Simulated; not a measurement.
PBE against r2SCAN: Nb, tensor shear ε_yz = −1.16 %

Take Nb in the bcc (W type) structure (space group Im-3m, No. 229; a = 3.3115 Å; relaxed with 0.1 eV smearing) as the base. Axes: x, y, z lie along the cube axes.

(Cell as relaxed with PBE.)

Levels (PAW): PBE (420 eV, spin-orbit coupling left out); r2SCAN (500 eV, spin-orbit coupling left out).

Each level relaxes its own structure.

| base | PBE | r2SCAN |
|---|---|---|
| volume per atom | 18.16 Å³ | 18.04 Å³ |
| lattice parameter a | 3.311 Å | 3.304 Å |
| band gap | zero | zero |

Now apply this change: a pure shear with ε_yz = ε_zy = -0.0116, atoms relaxed at fixed cell.

| quantity | PBE | r2SCAN |
|---|---|---|
| pressure (mean of the normal stresses, compression positive) | 0.0 GPa | ___ |
| shortest interatomic distance | 2.846 Å | ___ |
| energy relative to the base (free energy F) | +0.5 meV/atom | ___ |

Q: What does r2SCAN give?

A: 
- pressure (mean of the normal stresses, compression positive), r2SCAN: 0.0 GPa
- shortest interatomic distance, r2SCAN: 2.840 Å
- energy relative to the base (free energy F), r2SCAN: +0.3 meV/atom

PBE's shortest interatomic distance lies 0.006 Å above r2SCAN's (0.2 %); the two agree on the pressure. Neither level is exact; r2SCAN is the comparison here, not a measurement.

The cells carry an imposed strain or load. Whether these cells are dynamically stable was not tested. All final runs are without spin polarisation.
